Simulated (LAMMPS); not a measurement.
Quenches at 1e+12 K/s across the composition of CdTe (zinc blende) with a share x of Cd sites Hg; each row starts from its own melt temperature.

Method: classical MD, pair style sw, file CdTeZnSeHgS0.sw; code LAMMPS.

```json
[
 {"x": "0.25", "density": "6.22 g/cm³ (one sample)", "state": "glass"},
 {"x": "0.5", "density": "6.84 g/cm³ (one sample)", "state": "glass"},
 {"x": "0.75", "density": "7.57 g/cm³ (one sample)", "state": "glass"}
]
```

Caution: the real alloys melt over a range of temperatures, with solid and liquid of different Hg content, and lose mercury when heated open.
